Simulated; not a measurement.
**ZnS: uniaxial stress, 2 GPa compression along x**

Start from ZnS in the wurtzite structure (space group P6_3mc, No. 186; a = 3.845 Å, c = 6.306 Å). Axes: x lies along a and z along c of the hexagonal cell.

It is then changed as follows: uniaxial stress, 2 GPa compression along x; all other stress components relax to zero.

Level of theory: PBE, PAW, cutoff 420 eV, no spin-orbit coupling. Γ-centred 10×10×5 mesh, Fermi–Dirac width 0.05 eV.

The space group changes from P6_3mc (No. 186) to Cmc2_1 (No. 36) and the shortest interatomic distance decreases by 0.012 Å (2.357 Å → 2.345 Å). The energy increases by 2.7 meV/atom and the band gap drops by 0.06 eV to 2.02 eV. The gap character remains direct at Γ and the electron mass becomes 0.19 mₑ along x, 0.18 mₑ along y, 0.15 mₑ along z (at Γ) (base: 0.16 mₑ along c, 0.18 mₑ across (at Γ)). The hole mass comes out as 0.17 mₑ along x, 1.7 mₑ across (at Γ) and the valence-band top at Γ (three highest levels, from the VBM) goes from 0.00, 0.00, -0.07 eV to 0.00, -0.13, -0.20 eV. The strain response (xx, yy, zz) is (−2.17, +0.83, +0.37) % and the secant Young's modulus along x is 92 GPa. The mean lateral Poisson ratio amounts to 0.28.

Final structure:

```xyz
4
Lattice="3.7618 0.0000 0.0000 -1.8809 3.3575 0.0000 0.0000 0.0000 6.3292" Properties=species:S:1:pos:R:3 pbc="T T T"
Zn     1.8809     1.1193     6.3222
Zn     0.0000     2.2383     3.1576
S      1.8809     1.0934     3.9640
S      0.0000     2.2641     0.7994
```

Masses are band curvatures over ±0.01 Å⁻¹ around the edge. Stability under load was not tested beyond the relaxation. k-point labels follow each cell's own Brillouin zone.
